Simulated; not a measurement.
What x(Hf) = 0.75, 4 atoms, P2/m does to Ta

Take Ta in the bcc (W type) structure (space group Im-3m, No. 229; a = 3.305 Å) as the base.

The other end (x = 1) is Hf in the bcc (W type) structure (space group Im-3m, No. 229; a model cell): 22.16 Å³/atom, gap zero; this end may not be an ambient phase.

It is then changed as follows: Hf replaces 75.0 % of the Ta, ordered in a cell of 4 atoms (starting symmetry P2/m) and fully relaxed.

Calculations: r2SCAN (PAW; 500 eV plane waves; spin-orbit coupling left out). Settings: 16×10×8 k-points, 0.05 eV Fermi–Dirac smearing, for the changed cell.

| quantity | base | changed | shift |
|---|---|---|---|
| volume per atom | 18.05 Å³ | 21.09 Å³ | +3.04 Å³ |
| density | 16.65 g/cm³ | 14.10 g/cm³ | -2.544 g/cm³ |
| shortest interatomic distance | 2.862 Å | 2.902 Å | +0.0395 Å |
| band gap | zero | zero | – |
| mixing energy (to 0.01 eV only: unlike meshes or grids) | – | 0.00 eV/atom | – |
| deviation of the volume from the linear (Vegard-type) interpolation | – | -0.2 % | – |

These are small ordered cells, not random alloys; other orderings at the same x differ. Whether these cells are dynamically stable was not tested. The final runs are not spin-polarised. An odd electron count without spin: Hf3Ta. This is not the structure that Hf has at room temperature and ambient pressure.
